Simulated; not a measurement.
**alpha quartz: the defect B on the Si site + O vacancy (B_Si+V_O)**

All values below come from PBE, PAW (plane waves to 420 eV). A supercell of 243 sites (3×3×3 repeats of a cell of 9 atoms) was used; the energies come from a Γ-point sampling of its zone. Sites at the start: the Si site; O 1.63 Å away. Finite-size correction: monopole term and site-potential alignment. Dielectric constants: PBE linear response of the host. Host gap at this level: 5.68 eV. A cell of this size leaves errors of a few tenths of an eV. The semilocal functional narrows the gap, so deep levels can fall outside it. Spin–orbit coupling is left out. Each state is the lowest found from its start.

Formation energies E_f are given with the Fermi level at the valence-band maximum. Chemical conditions: O-rich (Δμ(O) = 0.00 eV, Δμ(Si) = -8.33 eV, Δμ(B) = -5.92 eV, bounded by B2O3 (P3_121); only phases computed here count, gases as isolated molecules at 0 K). Reference phases: B: alpha boron, O: O2 molecule in a box, Si: silicon.

In at least one state atoms left their starting sites on relaxation (a large move, or an atom on the emptied site), so the name describes the start.

The name describes the start; the neighbours show where the atoms ended.

Charges with a result: +1, 0. Others weren't obtained, and one of them could lie lower, also by skipping a charge.

```
charge         moment (μB)  point group  largest move off a lattice site (Å)  neighbours of the last B atom of the defect at the end (Å)  image correction with alignment (eV)  E_f, O-rich (eV)
------  ------------------  -----------  -----------------------------------  ----------------------------------------------------------  ------------------------------------  ----------------
+1      not spin-polarised           C1                                 1.47           O 1.37, O 1.38, O 1.38, Si 2.79, Si 2.84, Si 2.98                                  0.17              0.98
0                      1.0           C1                                 0.91           O 1.36, O 1.38, O 1.38, Si 2.83, Si 2.83, Si 2.98                                  0.00              4.61
```

Point groups are those of the whole cell at tolerances of 0.03 and 0.1 Å ("near" where only the looser one holds); none is given for unsettled states.

Transition levels above the valence-band maximum: ε(+1/0) = 3.63 eV. On the lower envelope of the bound states, inside the gap: (+1/0) at 3.63 eV.

Flagged in the runs: a host whose relaxation on this sampling wasn't shown to rest, a strain field that reaches the edge of the cell, zone-centre sampling.

All states together cost around 2.5 core-hours (rough).
